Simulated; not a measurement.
Worked example: self-consistent single point of SnTe in a hypothetical zincblende cell (F-43m, 2 atoms; real SnTe has the rocksalt structure at ambient conditions) in the unnamed code.

Method: PBEsol, harder PAW files (source: dft) made with PBE (plane waves; the unnamed code).

```
SnTe
1.0
    0.00000     3.59309     3.59309
    3.59309     0.00000     3.59309
    3.59309     3.59309     0.00000
Sn Te
1 1
Direct
  0.00000   0.00000   0.00000
  0.75000   0.75000   0.75000
```

Reference input (self-consistent single point, DFT, PBEsol, plane waves, default PAW files made with PBE): basis.ecutwfc = 420 eV; kpoints.mp_grid.grid = 6 6 6; hamiltonian.xc = pbesol; hamiltonian.pseudopotentials = {kind: paw} (the program's default PAW files); scf.occupations.method = gaussian; scf.occupations.width = 0.1 eV. This run's input differs from it in these lines:

Unnamed-code input:
```diff
@@ -10,3 +10,3 @@
 basis:
-  ecutwfc: 420.0
+  ecutwfc: 290.0
 kpoints:
@@ -15,3 +15,3 @@
   xc: pbesol
-  pseudopotentials: { kind: paw }
+  pseudopotentials: { kind: paw, source: dft }
 scf:
```

Output, abridged:

```
SCF iter   1: F=—  HF=-16502.218621 eV  |F-HF|=—  |Δ(HF+E_count)|=         —  Δρ=1.58e-1  dr2=7.65e0  ethr=3.10e-3  ⟨swp⟩=5.6  Hψ=1451  notcnv=0
all-band conjugate gradients solve this SCF's bands
preconditioner: auto → none
SCF iter   2: F=—  HF=-16496.708522 eV  |F-HF|=—  |Δ(HF+E_count)|=    5.51e0  Δρ=4.85e-2  dr2=5.61e-1  ethr=3.10e-3  ⟨swp⟩=2.9  Hψ=886  notcnv=0
   [... lines left out ...]
SCF iter   5: F=—  HF=-16496.261203 eV  |F-HF|=—  |Δ(HF+E_count)|=   4.44e-3  Δρ=1.67e-3  dr2=8.81e-4  ethr=5.01e-5  ⟨swp⟩=2.0  Hψ=517  notcnv=0
SCF iter   6: F=—  HF=-16496.261322 eV  |F-HF|=—  |Δ(HF+E_count)|=   1.19e-4  Δρ=2.18e-4  dr2=1.42e-5  ethr=2.32e-6  ⟨swp⟩=2.0  Hψ=418  notcnv=0
SCF iter   7: F=—  HF=-16496.261303 eV  |F-HF|=—  |Δ(HF+E_count)|=   1.94e-5  Δρ=1.95e-5  dr2=1.83e-7  ethr=3.73e-8  ⟨swp⟩=2.1  Hψ=507  notcnv=0
SCF iter   8: F=-16496.261303 eV  HF=-16496.261303 eV  |F-HF|=3.64e-12  |Δ(HF+E_count)|=   7.87e-8  Δρ=9.39e-7  dr2=9.11e-10  ethr=2.63e-10  ⟨swp⟩=6.8  Hψ=1572  notcnv=0
SCF 1 converged in 8 iterations: F = -16496.261303 eV  dr2 = 9.11e-10
Free energy (F): -16496.261303 eV
Internal energy: -16496.260798 eV  (E = F + TS)
E sigma→0 (E₀):  -16496.261050 eV
Entropy (-TS):   -0.000505 eV (-0.253 meV/atom)
Fermi energy:    5.706912 eV
--- Forces (eV/Å), atoms counted from 1 ---
  atom   1  Sn     0.00000000     0.00000000    -0.00000000
  atom   2  Te    -0.00000000     0.00000000     0.00000000
--- Stress (GPa, compression-positive) ---
       -2.674715       0.000000      -0.000000
        0.000000      -2.674715       0.000000
       -0.000000       0.000000      -2.674715
  P = ⅓ Tr σ = -2.6747 GPa (-26.747 kbar)
  The stress holds the Pulay correction. Without it, at fixed plane waves, as pw.x and ABINIT print it: P = -464.4144 GPa
```

The run converged in 8 iterations. Against the reference run the pressure goes from -1.04 to -2.67 GPa.

The starting cell comes from a database of computed structures (which also holds hypothetical and non-ambient phases and stackings), without a prior relaxation at this level. Its lattice was rescaled by up to half a per cent. The unnamed code's pressure includes its estimate of the finite-basis (Pulay) stress. Without the estimate this run gives -464.41 GPa. The cutoff lies well below the one recommended for these files, and a correction of hundreds of GPa shows that the basis is far from converged. The pressure's shift against the reference run is therefore no property of SnTe, and as the files and the cutoff change together, it can't be put down to the files alone. A gap is left out here, as mesh or smearing make it unsure.
